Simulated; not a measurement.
Given:

End structure of the unreconstructed (0001) surface of MoP (top plane Mo):

```
CELL_PARAMETERS angstrom
      3.24227     0.00000     0.00000
     -1.62114     2.80789     0.00000
      0.00000     0.00000    29.00000
ATOMIC_POSITIONS crystal
  Mo 0.00000 0.00000 0.33802
  P  0.66667 0.33333 0.38691
  Mo 0.00000 0.00000 0.44476
  P  0.66667 0.33333 0.50000
  Mo 0.00000 0.00000 0.55524
  P  0.66667 0.33333 0.61309
  Mo 0.00000 0.00000 0.66198
```

Model: 7-atom slab, 9.4 Å thick at the start (thin: gaps and levels are the slab's own), 10x10x1 mesh, Fermi-Dirac 0.1 eV, dipole correction, 3 atoms held, the rest relaxed; start symmetry kept, larger cells not searched; no spin, no spin-orbit, no U.

### Question
Predict the work function of the top face from PBE.

### Answer
4.13 eV
